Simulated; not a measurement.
## How far PBE and PBEsol part for GaP, uniaxial strain ε_zz = −0.62 %

The parent structure is GaP in the zinc blende structure (space group F-43m, No. 216; a = 5.5064 Å). Axes: x, y, z lie along the cube axes.

(Cell as relaxed with PBE.)

Levels (PAW, earlier PAW set): PBE (420 eV, no spin-orbit coupling); PBEsol (420 eV, without spin-orbit coupling).

Each level relaxes its own structure.

```csv
base,PBE,PBEsol
volume per atom,20.87 Å³,20.11 Å³
lattice parameter a,10.406 bohr,10.278 bohr
band gap,1.58 eV,1.45 eV
```

Perturbation: uniaxial strain ε_zz = −0.62 %, all other strain components held at zero, atoms relaxed at fixed cell.

| quantity | PBE | PBEsol |
|---|---|---|
| stress (xx, yy, zz, yz, xz, xy; compression positive) | (0.34, 0.34, 0.79, 0.00, 0.00, 0.00) GPa | (0.38, 0.38, 0.84, 0.00, 0.00, 0.00) GPa |
| valley order (the lowest conduction-band minima on the path, energy above the VBM, named in the base's zone) | a point along [001], about 1.0 Å⁻¹ from Γ 1.58 eV; L along [1-11] 1.58 eV; Γ 1.61 eV; a point along [100], about 1.0 Å⁻¹ from Γ 1.63 eV | a point along [001], about 1.0 Å⁻¹ from Γ 1.38 eV; a point along [100], about 1.0 Å⁻¹ from Γ 1.44 eV; L along [1-11] 1.60 eV; Γ 1.82 eV |
| smallest direct gap | 1.61 eV | 1.82 eV |

They order the valleys differently; PBE's smallest direct gap lies 0.217 eV below PBEsol's. Neither level is exact; PBEsol is the comparison here, not a measurement.

Whether these cells are dynamically stable was not tested.
